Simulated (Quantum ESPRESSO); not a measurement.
Worked example: self-consistent single point of GeSe (Pnma, 8 atoms in the cell) in Quantum ESPRESSO.

Level of theory: PBEsol, SSSP 1.1.2 efficiency (PBE) pseudopotentials (plane waves; Quantum ESPRESSO 7.5).

```xyz
8
Lattice="11.1784 0.0000 0.0000 0.0000 3.7611 0.0000 0.0000 0.0000 4.6322" Properties=species:S:1:pos:R:3 pbc="T T T"
Ge     1.4431     0.9403     0.5512
Ge     9.7352     2.8208     4.0809
Ge     4.1461     2.8208     2.8673
Ge     7.0323     0.9403     1.7649
Se     9.4936     0.9403     2.3877
Se     1.6848     2.8208     2.2444
Se     7.2740     2.8208     0.0717
Se     3.9044     0.9403     4.5605
```

Reference input (self-consistent single point, DFT, PBEsol, plane waves, PSlibrary PAW (PBE) pseudopotentials): ecutwfc = 30 Ry; ecutrho = 180 Ry; occupations = fixed; input_dft = pbesol; potentials = {Ge: Ge.pbe-n-kjpaw_psl.1.0.0.UPF, Se: Se.pbe-n-kjpaw_psl.1.0.0.UPF}; K_POINTS = automatic 2 4 3 0 0 0; nbnd = 22; conv_thr = 1e-10 Ry; mixing_beta = 0.3. This run's input differs from it in these lines:

```diff
@@ -11,6 +11,6 @@
   ntyp = 2
-  ecutwfc = 30
-  ecutrho = 180
+  ecutwfc = 50
+  ecutrho = 400
   occupations = 'fixed'
-  nbnd = 22
+  nbnd = 42
   input_dft = 'pbesol'
@@ -22,4 +22,4 @@
 ATOMIC_SPECIES
-Ge    72.6300  Ge.pbe-n-kjpaw_psl.1.0.0.UPF
-Se    78.9710  Se.pbe-n-kjpaw_psl.1.0.0.UPF
+Ge    72.6300  ge_pbe_v1.4.uspp.F.UPF
+Se    78.9710  Se_pbe_v1.uspp.F.UPF
 CELL_PARAMETERS {angstrom}
```

Output (repeated stretches shortened):

```
     Self-consistent Calculation

     iteration #  1     ecut=    50.00 Ry     beta= 0.30

     Threshold (ethr) on eigenvalues was too large:
     Diagonalizing with lowered threshold

     total energy              =   -1025.40611517 Ry
     estimated scf accuracy    <       0.11169968 Ry

     iteration #  2     ecut=    50.00 Ry     beta= 0.30

     total energy              =   -1025.41202097 Ry
     estimated scf accuracy    <       0.02429816 Ry

     iteration #  3     ecut=    50.00 Ry     beta= 0.30

     total energy              =   -1025.41251035 Ry
     estimated scf accuracy    <       0.00613413 Ry

   [... 7 blocks of this kind left out ...]

     iteration # 11     ecut=    50.00 Ry     beta= 0.30

     total energy              =   -1025.41298794 Ry
     estimated scf accuracy    <          4.8E-10 Ry

     iteration # 12     ecut=    50.00 Ry     beta= 0.30
     End of self-consistent calculation

     highest occupied, lowest unoccupied level (ev):     6.6008    7.3469

!    total energy              =   -1025.41298794 Ry
     estimated scf accuracy    <          3.4E-11 Ry

     convergence has been achieved in  12 iterations

     Forces acting on atoms (cartesian axes, Ry/au):

     atom    1 type  1   force =    -0.01063015   -0.00000000   -0.00675542
     atom    2 type  1   force =     0.01063015    0.00000000    0.00675542
     atom    3 type  1   force =     0.01063015    0.00000000   -0.00675542
     atom    4 type  1   force =    -0.01063015   -0.00000000    0.00675542
     atom    5 type  2   force =     0.00919717   -0.00000000   -0.00689311
     atom    6 type  2   force =    -0.00919717   -0.00000000    0.00689311
   [... lines left out ...]

     Total force =     0.034102     Total SCF correction =     0.000016

          total   stress  (Ry/bohr**3)                   (kbar)     P=       -1.72
  -0.00001559   0.00000000   0.00000000           -2.29        0.00        0.00
   0.00000000   0.00004907   0.00000000            0.00        7.22        0.00
   0.00000000   0.00000000  -0.00006855            0.00        0.00      -10.08

   JOB DONE.
```

The run converged in 12 iterations. Against the reference run the pressure goes from 0.09 to -0.17 GPa, the largest force goes from 0.375 to 0.324 eV/Å and the gap on the mesh moves little (0.739 to 0.746 eV).

The starting cell comes from a database of computed structures (which also holds hypothetical and non-ambient phases and stackings), without a prior relaxation at this level. Its lattice was rescaled by a random factor within 2.5 % of one.

Cost on one core of a shared machine: roughly 2 min.
